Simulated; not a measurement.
Start from TiAl (space group P4/mmm, No. 123; a = 2.7961 Å, c = 4.0378 Å; relaxed with 0.1 eV smearing).

Structures relaxed with PBEsol, PAW, 420 eV (no spin-orbit coupling), earlier PAW set.

Base:

Simulated powder pattern, Cu Kα1, λ = 1.54056 Å (kinematic, ideal powder, no thermal factors, no anomalous dispersion; the 14 strongest lines at most, above 2 %, up to 2θ = 90°):

```tsv
2θ (°)	I/Imax (%)	hkl
22.00	9.0	(001)
31.98	6.8	(100)
39.16	100	(101)
44.86	17	(002)
45.86	31	(110)
51.42	2.8	(111)
56.15	2.0	(102)
66.09	19	(112)
66.87	9.1	(200)
78.86	11	(103)
80.31	21	(211)
84.16	9.2	(202)
```

Modification: the cell is scaled by 0.9515 in all directions, atoms relaxed at fixed cell.

Problem. Where do the lines fall after the change?

Solution. 
Simulated powder pattern, Cu Kα1, λ = 1.54056 Å (kinematic, ideal powder, no thermal factors, no anomalous dispersion; the 14 strongest lines at most, above 2 %, up to 2θ = 90°):

| 2θ (°) | d (Å) | I/Imax (%) | hkl |
|---|---|---|---|
| 23.13 | 3.842 | 9.3 | (001) |
| 33.66 | 2.660 | 6.8 | (100) |
| 41.24 | 2.187 | 100 | (101) |
| 47.28 | 1.921 | 16 | (002) |
| 48.34 | 1.881 | 31 | (110) |
| 54.25 | 1.690 | 2.7 | (111) |
| 69.93 | 1.344 | 18 | (112) |
| 70.77 | 1.330 | 8.9 | (200) |
| 83.75 | 1.154 | 11 | (103) |
| 85.34 | 1.137 | 21 | (211) |
| 89.55 | 1.094 | 9.3 | (202) |

The indices refer to the base's conventional cell; one index is shown for lines that coincide.

The cells carry an imposed strain or load. Whether these cells are dynamically stable was not tested. All final runs are without spin polarisation.
